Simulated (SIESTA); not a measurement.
SIESTA run on Ta2Co (I4/mcm, 6 atoms in the cell): self-consistent single point.

Level of theory: GGA PBEsol, numerical atomic orbitals DZP, PseudoDojo PBEsol standard norm-conserving potentials (rewritten from UPF to PSML) (SIESTA 5.4.2).

The change in words: lattice scaled by 0.98. Reference geometry:
```xyz
6
Lattice="-3.0421 3.0421 2.4828 3.0421 -3.0421 2.4828 3.0421 3.0421 -2.4828" Properties=species:S:1:pos:R:3 pbc="T T T"
Ta     4.0238     0.9817     0.0000
Ta    -0.9817     2.0604     2.4828
Ta     2.0604     0.9817     2.4828
Ta     0.9817     2.0604     0.0000
Co     0.0000     0.0000     3.7241
Co     0.0000     0.0000     1.2414
```

Reference input (self-consistent single point, DFT, GGA PBEsol, numerical atomic orbitals DZP, PseudoDojo PBEsol standard norm-conserving potentials (rewritten from UPF to PSML)): XC.functional = GGA; XC.authors = PBEsol; potentials = PseudoDojo PBEsol standard; PAO.BasisSize = DZP; PAO.EnergyShift = 0.01 Ry; MeshCutoff = 300 Ry; kgrid.MonkhorstPack = 6 6 6; OccupationFunction = FD; ElectronicTemperature = 0.1 eV; MaxSCFIterations = 150; SCF.Mixer.Method = Pulay; SCF.Mixer.Weight = 0.2. This run's input differs from it in these lines:

```diff
@@ -10,7 +10,7 @@
 %endblock ChemicalSpeciesLabel
-LatticeConstant              4.967225 Ang
+LatticeConstant              4.867881 Ang
 %block LatticeVectors
-    -0.612442561    0.612442561    0.499828375
-     0.612442561   -0.612442561    0.499828375
-     0.612442561    0.612442561   -0.499828375
+    -0.612442457    0.612442457    0.499828365
+     0.612442457   -0.612442457    0.499828365
+     0.612442457    0.612442457   -0.499828365
 %endblock LatticeVectors
@@ -18,8 +18,8 @@
 %block AtomicCoordinatesAndAtomicSpecies
-     4.023838578    0.981698578   -0.000000000  1
-    -0.981698578    2.060441422    2.482760000  1
-     2.060441422    0.981698578    2.482760000  1
-     0.981698578    2.060441422    0.000000000  1
-     0.000000000    0.000000000    3.724140000  2
-     0.000000000    0.000000000    1.241380000  2
+     3.943361542    0.962064542    0.000000000  1
+    -0.962064542    2.019232458    2.433105000  1
+     2.019232458    0.962064542    2.433105000  1
+     0.962064542    2.019232458    0.000000000  1
+    -0.000000000    0.000000000    3.649657500  2
+     0.000000000    0.000000000    1.216552500  2
 %endblock AtomicCoordinatesAndAtomicSpecies
```

Output, abridged:

```
        iscf     Eharris(eV)        E_KS(eV)     FreeEng(eV)     dDmax    Ef(eV) dHmax(eV)
   scf:    1   -15320.055126   -15377.205133   -15377.406526  1.455607 -2.562128 21.768958
   scf:    2   -15286.000587   -15369.486061   -15369.668178  0.464375 -3.356983 22.184469
   scf:    3   -15402.105649   -15395.719484   -15395.882792  0.246276 -3.223121  3.928378
   scf:    4   -15386.424548   -15393.886519   -15394.070520  0.278022 -3.549456  8.505549
   scf:    5   -15364.572725   -15389.344341   -15389.502978  0.233383 -3.715997 13.038383
   [... 5 lines left out ...]
   scf:   11   -15397.355161   -15397.355228   -15397.518291  0.001133 -3.657463  0.032289
   scf:   12   -15397.355146   -15397.355220   -15397.518339  0.000401 -3.657211  0.006608
   scf:   13   -15397.355244   -15397.355233   -15397.518341  0.000085 -3.657298  0.001452
   scf:   14   -15397.355229   -15397.355231   -15397.518341  0.000017 -3.657309  0.000087
SCF Convergence by DM+H criterion
max |DM_out - DM_in|         :     0.0000167496
max |H_out - H_in|      (eV) :     0.0000874431
SCF cycle converged after 14 iterations

Using DM_out to compute the final energy and forces

siesta: E_KS(eV) =           -15397.3552

siesta: E_KS - E_eggbox =    -15397.3552

siesta: Atomic forces (eV/Ang):
     1   -0.174666   -0.174666   -0.001060
     2    0.174666    0.174666    0.001060
     3    0.170758   -0.170758    0.000000
     4   -0.170758    0.170758   -0.000000
     5    0.002064   -0.002065    0.000001
     6   -0.002064    0.002064   -0.000000
   Tot   -0.000000   -0.000000    0.000001
   Max    0.174666
   Res    0.115153    sqrt( Sum f_i^2 / 3N )
   Max    0.174666    constrained

   [... lines left out ...]
siesta: FreeEng =    -15397.518341
siesta: Cell volume =         86.503032 Ang**3
siesta:          82.63630725         84.54119324  kBar
   [... lines left out ...]
              0.355   1.614   1.726   1.437   1.726   1.644  -0.136  -0.141

             -0.120  -0.141  -0.125

mulliken: Qtot =       86.000

Mulliken Atomic Populations:
Atom #   charge [q] valence [e]  Species
     1    -0.088523   13.088523  Ta
     2    -0.088523   13.088523  Ta
     3    -0.088805   13.088805  Ta
     4    -0.088805   13.088805  Ta
     5     0.177328   16.822672  Co
     6     0.177328   16.822672  Co
 Total    -0.000000
```

The run converged in 14 iterations. Against the reference run the free energy is nearly the same (within 1 meV/atom), the pressure goes from -7.13 to 8.26 GPa and the largest force goes from 0.105 to 0.247 eV/Å.

The starting cell comes from a database of computed structures (which also holds hypothetical and non-ambient phases and stackings), without a prior relaxation at this level. For this run, on top of that: lattice scaled by 0.98. Spin polarisation is off. Values carry the incompleteness of an atom-centred basis. With a pressure of about 8 GPa the cell is away from its equilibrium volume at this level.

Cost on one core of a shared machine: roughly 50 s.
